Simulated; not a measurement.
A 97-atom cell of O interstitial in TaN (P-6m2), charge 0, off equilibrium (a step of a relaxation). Computed with PBE, PAW (plane waves to 420 eV). 4×4×3 shifted k-points, no spin polarisation. The relaxation began from host sites. No random moves were made, so the site's symmetry is held. Other starts of this defect can end lower.

```
97
Lattice="8.850 0.000 0.000 0.000 10.219 0.000 0.000 0.000 11.591" Properties=species:S:1:pos:R:3 pbc="T T T"
Ta     0.000     0.000     1.449
Ta     1.475     2.555     1.449
N      0.000     3.406     0.000
N      1.475     0.852     0.000
Ta     0.000     0.000     4.347
Ta     1.475     2.555     4.347
N      0.000     3.406     2.898
N      1.475     0.852     2.898
Ta     0.000     0.000     7.244
Ta     1.475     2.555     7.244
N      0.000     3.406     5.795
N      1.475     0.852     5.795
Ta     0.000     0.000    10.142
Ta     1.475     2.555    10.142
N      0.000     3.406     8.693
N      1.475     0.852     8.693
Ta     0.000     5.110     1.449
Ta     1.475     7.664     1.449
N      0.000     8.516     0.000
N      1.475     5.961     0.000
Ta     0.000     5.110     4.347
Ta     1.475     7.664     4.347
N      0.000     8.516     2.898
N      1.475     5.961     2.898
Ta     0.000     5.110     7.244
Ta     1.475     7.664     7.244
N      0.000     8.516     5.795
N      1.475     5.961     5.795
Ta     0.000     5.110    10.142
Ta     1.475     7.664    10.142
N      0.000     8.516     8.693
N      1.475     5.961     8.693
Ta     2.950     0.000     1.449
Ta     4.425     2.555     1.449
N      2.950     3.406     0.000
N      4.425     0.852     0.000
Ta     2.950     0.000     4.347
Ta     4.425     2.555     4.347
N      2.950     3.406     2.898
N      4.425     0.852     2.898
Ta     2.950     0.000     7.244
Ta     4.425     2.555     7.244
N      2.950     3.406     5.795
N      4.425     0.852     5.795
Ta     2.950     0.000    10.142
Ta     4.425     2.555    10.142
N      2.950     3.406     8.693
N      4.425     0.852     8.693
Ta     2.950     5.110     1.449
Ta     4.425     7.664     1.449
N      2.950     8.516     0.000
N      4.425     5.961     0.000
Ta     2.950     5.110     4.347
Ta     4.425     7.664     4.347
N      2.950     8.516     2.898
N      4.425     5.961     2.898
Ta     2.950     5.110     7.244
Ta     4.425     7.664     7.244
N      2.950     8.516     5.795
N      4.425     5.961     5.795
Ta     2.950     5.110    10.142
Ta     4.425     7.664    10.142
N      2.950     8.516     8.693
N      4.425     5.961     8.693
Ta     5.900     0.000     1.449
Ta     7.375     2.555     1.449
N      5.900     3.406     0.000
N      7.375     0.852     0.000
Ta     5.900     0.000     4.347
Ta     7.375     2.555     4.347
N      5.900     3.406     2.898
N      7.375     0.852     2.898
Ta     5.900     0.000     7.244
Ta     7.375     2.555     7.244
N      5.900     3.406     5.795
N      7.375     0.852     5.795
Ta     5.900     0.000    10.142
Ta     7.375     2.555    10.142
N      5.900     3.406     8.693
N      7.375     0.852     8.693
Ta     5.900     5.110     1.449
Ta     7.375     7.664     1.449
N      5.900     8.516     0.000
N      7.375     5.961     0.000
Ta     5.900     5.110     4.347
Ta     7.375     7.664     4.347
N      5.900     8.516     2.898
N      7.375     5.961     2.898
Ta     5.900     5.110     7.244
Ta     7.375     7.664     7.244
N      5.900     8.516     5.795
N      7.375     5.961     5.795
Ta     5.900     5.110    10.142
Ta     7.375     7.664    10.142
N      5.900     8.516     8.693
N      7.375     5.961     8.693
O      0.000     1.703     0.000
```

Which atoms (counted from 1) feel the largest forces, and how much energy is released by the end of this relaxation?


| atom | Fx | Fy | Fz | size (eV/Å) |
|---|---|---|---|---|
| N4 | 8.60 | -4.98 | 0.00 | 9.94 |
| N68 | -8.60 | -4.98 | 0.00 | 9.94 |
| N3 | 0.00 | 9.90 | 0.00 | 9.90 |
Relaxation lowers the energy by 5.60 eV.
